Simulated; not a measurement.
The starting structures come from a database of crystals and need not be the phases stable at ambient conditions.

 Where the default PAW files enter, the runs use the earlier of the program's two default sets.

# Evanescent states of KIO$_{3}$ (R3c, not sure to be the ambient phase, 10 atoms a cell, 17.5 Å³ an atom) along the normal of (101)

Method: PBEsol (plane waves, PAW).

No gap correction and no spin-orbit coupling.

Energies count from the valence-band top; κ is the least over a 6×6 mesh across the current.

```csv
E (eV),κ (1/Å),where
0.07,0.146,Γ
0.21,0.238,Γ
0.35,0.292,Γ
0.49,0.332,Γ
0.63,0.365,Γ
0.77,?,Γ
0.91,?,off Γ
1.05,?,off Γ
1.19,?,off Γ
1.33,?,off Γ
1.47,?,off Γ
1.61,?,Γ
1.75,?,Γ
1.89,?,Γ
2.03,?,Γ
2.17,0.301,Γ
2.31,0.272,Γ
2.45,0.238,Γ
2.59,0.196,Γ
2.73,0.139,Γ
```

Problem. Some entries are withheld; supply them.

Solution. 
- 0.77, κ (1/Å): 0.399
- 0.91, κ (1/Å): 0.407
- 1.05, κ (1/Å): 0.410
- 1.19, κ (1/Å): 0.411
- 1.33, κ (1/Å): 0.408
- 1.47, κ (1/Å): 0.403
- 1.61, κ (1/Å): 0.388
- 1.75, κ (1/Å): 0.370
- 1.89, κ (1/Å): 0.349
- 2.03, κ (1/Å): 0.327
